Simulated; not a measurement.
**K2NiO2 (space group I4/mmm, No. 139; ferromagnetic)**

Space group I4/mmm (No. 139); a = 3.9166 Å, b = 3.9166 Å, c = 12.6167 Å, α = 90.00°, β = 90.00°, γ = 90.00°

```tsv
atom	site	symmetry	x	y	z
K	4e	4mm	0.0000	0.0000	0.3475
Ni	2a	4/mmm	0.0000	0.0000	0.0000
O	4e	4mm	0.0000	0.0000	0.1334
```
(The calculation used a cell of 5 atoms; values per cell refer to that cell.)

All numbers come from PBEsol, PAW, 420 eV (no spin-orbit coupling). Γ-centred 12×12×12 mesh, Fermi–Dirac width 0.05 eV.

```yaml
volume_per_atom: 19.35 Å³
density: 2.90 g/cm³
band_gap: 0.70 eV, indirect, P → a point on the S₀–Γ line, near S₀
magnetic_state: ferromagnetic
total_energy: -1991.867 eV/atom (σ→0; compares only within this code and set-up)
```

Stability against distortions was not tested. No Hubbard U is applied and the magnetic state is the run's own (K2NiO2 ferromagnetic); other magnetic orders, which need larger cells, were not tried and can change the gap.
